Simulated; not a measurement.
**A computed series for TiC: response to strain**

Consider TiC in the rock salt structure (space group Fm-3m, No. 225; a = 4.3327 Å; relaxed with 0.1 eV smearing). Axes: x, y, z lie along the cube axes.

Strains are applied to the cell and any free atomic positions relax; under biaxial strain the out-of-plane vector relaxes too.

All numbers come from PBE (PAW, without spin-orbit coupling), earlier PAW set.

Notes on the quantities. energy relative to the base: free energy F; pressure: mean of the normal stresses, compression positive.

| case | space group | energy relative to the base | pressure | shortest interatomic distance |
|---|---|---|---|---|
| base | Fm-3m (No. 225) | 0 meV/atom | 0.0 GPa | 2.166 Å |
| biaxial strain +0.21 %, plane normal [001], relaxed out of plane | I4/mmm (No. 139) | +0.2 meV/atom | -0.8 GPa | 2.164 Å |
| biaxial strain −2.80 %, plane normal [110], relaxed out of plane | Immm (No. 71) | +29 meV/atom | 11.4 GPa | 2.106 Å |
| biaxial strain −1.78 %, plane normal [111], relaxed out of plane | R-3m (No. 166) | +11 meV/atom | 6.8 GPa | 2.148 Å |
| isotropic strain −5.76 % | Fm-3m (No. 225) | +0.283 eV/atom | 63.5 GPa | 2.042 Å |
| isotropic strain +1.33 % | Fm-3m (No. 225) | +12 meV/atom | -9.2 GPa | 2.195 Å |
| uniaxial strain ε_xx = −0.92 % | I4/mmm (No. 139) | +1.4 meV/atom | 2.4 GPa | 2.146 Å |
| uniaxial strain ε_xx = −0.83 % | I4/mmm (No. 139) | +1.1 meV/atom | 2.2 GPa | 2.148 Å |
| uniaxial strain ε_zz = −1.73 % | I4/mmm (No. 139) | +5.2 meV/atom | 4.7 GPa | 2.129 Å |
| uniaxial strain ε_zz = −0.92 % | I4/mmm (No. 139) | +1.4 meV/atom | 2.4 GPa | 2.146 Å |

No phonon test of stability was made. All final runs are without spin polarisation.
